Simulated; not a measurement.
Start from GaAs in the zinc blende structure (space group F-43m, No. 216; a = 5.6667 Å).

The change: a fraction x = 0.5 of the Ga sites is given to Al, ordered in a cell of 4 atoms (starting symmetry R3m) and fully relaxed.

The other end (x = 1) is AlAs in the zinc blende structure (space group F-43m, No. 216): 22.88 Å³/atom, gap 1.82 eV.

Levels (PAW): r2SCAN (500 eV, scalar-relativistic without spin-orbit coupling); HSE06 (420 eV, no spin-orbit coupling).

The geometry is relaxed with r2SCAN.

| Property | Result |
|---|---|
| r2SCAN band gap | 1.34 eV |

### Question
Predict the band gap from HSE06.

### Answer
The band gap rises by 0.38 eV to 1.72 eV.

Single points use the geometry relaxed with r2SCAN. These are small ordered cells, not random alloys; other orderings at the same x differ. Stability against distortions was not tested.
